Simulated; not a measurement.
Structures of equal composition on the (0001) surface of wurtzite GaN (Ga plane on top): 2x2 Si adatom at H3; 2x2 Si adatom at T4. The slabs share one bottom face, and each structure is named by its start. These are constructed structures in small cells; real faces may alloy, dewet or reconstruct in larger ones, and not all known structures of the face are among them. Slabs of about 14 Å with all that they carry, Fermi-Dirac smearing of 0.025 eV. Bottom of the slabs: H caps. Relaxed from the named starts with such symmetry as they have, on meshes of like density; energies extrapolated to zero smearing; no spin-orbit coupling, no U. Spin-polarised runs, if any, are marked in brackets, and their order is one that fits the cell; the others ran without spin. Where a second, spin-polarised start was run, the lower counts.

Host crystal: wurtzite GaN, with a band gap (PBE, scalar-relativistic without spin-orbit coupling).

All values below come from r2SCAN, at the PBE geometry (plane waves to 500 eV, PAW).

Order them by energy per 1x1 cell (lowest first) at the level r2SCAN, at the PBE geometry.

2x2 Si adatom at H3 (0.000 eV [spin, 1.0 μB a cell], gap 0.77 eV on the mesh), 2x2 Si adatom at T4 (0.069 eV [spin, 0.9 μB a cell], no gap over 0.04 eV on the mesh)
